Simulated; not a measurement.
## A computed series for C: response to strain

Start from C in the diamond structure (space group Fd-3m, No. 227).

```xyz
2
Lattice="0.0000 1.7659 1.7659 1.7659 0.0000 1.7659 1.7659 1.7659 0.0000" Properties=species:S:1:pos:R:3 pbc="T T T"
C      0.0000     0.0000     0.0000
C      0.8829     0.8829     0.8829
```

Strains are applied to the cell and any free atomic positions relax.

Level of theory: LDA, PAW, cutoff 420 eV, scalar-relativistic without spin-orbit coupling.

Notes on the quantities. hole mass: degenerate bands, along [100].

```csv
variant,band gap,electron mass,hole mass
base,4.17 eV,"1.8 mₑ along k, 0.29 mₑ across (off the special points)","0.29, 0.29, 0.55 mₑ (at Γ)"
isotropic strain −2.00 %,4.33 eV,"1.7 mₑ along k, 0.29 mₑ across (off the special points)","0.28, 0.28, 0.57 mₑ (at Γ)"
isotropic strain −1.50 %,…,"1.7 mₑ along k, 0.29 mₑ across (off the special points)","0.28, 0.28, 0.57 mₑ (at Γ)"
isotropic strain −1.00 %,…,"1.7 mₑ along k, 0.29 mₑ across (off the special points)","0.28, 0.28, 0.56 mₑ (at Γ)"
isotropic strain −0.50 %,…,"1.6 mₑ along k, 0.29 mₑ across (off the special points)","0.29, 0.29, 0.55 mₑ (at Γ)"
isotropic strain +1.00 %,4.10 eV,"1.7 mₑ along k, 0.29 mₑ across (off the special points)","0.29, 0.29, 0.53 mₑ (at Γ)"
isotropic strain +1.50 %,4.07 eV,"1.7 mₑ along k, 0.29 mₑ across (off the special points)","0.30, 0.30, 0.53 mₑ (at Γ)"
isotropic strain +2.00 %,4.04 eV,"1.6 mₑ along k, 0.29 mₑ across (off the special points)","0.30, 0.30, 0.52 mₑ (at Γ)"
isotropic strain +2.50 %,4.00 eV,"1.6 mₑ along k, 0.29 mₑ across (off the special points)","0.30, 0.30, 0.52 mₑ (at Γ)"
isotropic strain +3.00 %,3.97 eV,"1.6 mₑ along k, 0.29 mₑ across (off the special points)",…
```

**Question.** Complete the table.

**Answer.** 
- isotropic strain −1.50 %, band gap: 4.29 eV
- isotropic strain −1.00 %, band gap: 4.25 eV
- isotropic strain −0.50 %, band gap: 4.21 eV
- isotropic strain +3.00 %, hole mass: 0.31, 0.31, 0.51 mₑ (at Γ)

Effective masses come from finite differences of ±0.01 Å⁻¹. Along k means along the line from Γ to the band edge. The conduction-band edge is taken at a sampled k-point near the true minimum, so the scatter of the electron mass along k between 1.6 and 1.8 mₑ shouldn't be read as a response to strain. Whether these cells are dynamically stable was not tested.
